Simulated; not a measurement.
**GaN: alloy series**

Base system: GaN in the wurtzite structure (space group P6_3mc, No. 186; a = 3.183 Å, c = 5.184 Å).

The other end (x = 1) is InN in the wurtzite structure (space group P6_3mc, No. 186): 15.59 Å³/atom, gap 0.07 eV.

In replaces a fraction x of Ga; each row is one arrangement (x, atoms in the cell, starting space group or random), fully relaxed.

Levels (PAW): r2SCAN (500 eV, spin-orbit coupling left out); HSE06 (420 eV, scalar-relativistic without spin-orbit coupling).

Band gaps by level, all at the geometries relaxed with r2SCAN:

```
case                           r2SCAN    HSE06
----------------------------  -------  -------
base                          2.35 eV  3.20 eV
x(In) = 0.5, 8 atoms, Pmc2_1  0.85 eV      ___
x(In) = 0.75, 8 atoms, Pm     0.34 eV      ___
x(In) = 0.75, 8 atoms, P3m1   0.28 eV      ___
```

### Question
Some entries are withheld; estimate them.

### Answer

- x(In) = 0.5, 8 atoms, Pmc2_1, HSE06: 1.59 eV
- x(In) = 0.75, 8 atoms, Pm, HSE06: 1.03 eV
- x(In) = 0.75, 8 atoms, P3m1, HSE06: 0.96 eV

Single points use the geometry relaxed with r2SCAN. Each cell is one ordered arrangement of few atoms, which overstates ordering effects compared with a random alloy. Whether these cells are dynamically stable was not tested. A zero or small gap of InN and In3GaN4 can be the functional's error rather than a property of the material.
